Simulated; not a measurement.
Take Zr in the hcp (Mg type) structure (space group P6_3/mmc, No. 194; a = 3.144 Å, c = 5.093 Å; relaxed with 0.1 eV smearing) as the base. Axes: x lies along a and z along c of the hexagonal cell.

Calculations: unnamed code, LDA, PAW, cutoff 420 eV, no spin-orbit coupling.

For the base:

| Property | Value |
|---|---|
| Shortest interatomic distance | 3.127 Å |

Perturbation: tensor shear ε_xz = +0.57 % (engineering shear γ = 0.0114), atoms relaxed at fixed cell.

Predict the new stress and shortest interatomic distance.

The stress (xx, yy, zz, yz, xz, xy; compression positive) amounts to (0.0, 0.0, 0.0, 0.0, -0.2, 0.0) GPa; the shortest interatomic distance shrinks by 0.0146 Å (3.127 Å → 3.113 Å).

The cells carry an imposed strain or load. Stability against distortions was not tested. All final runs are without spin polarisation.
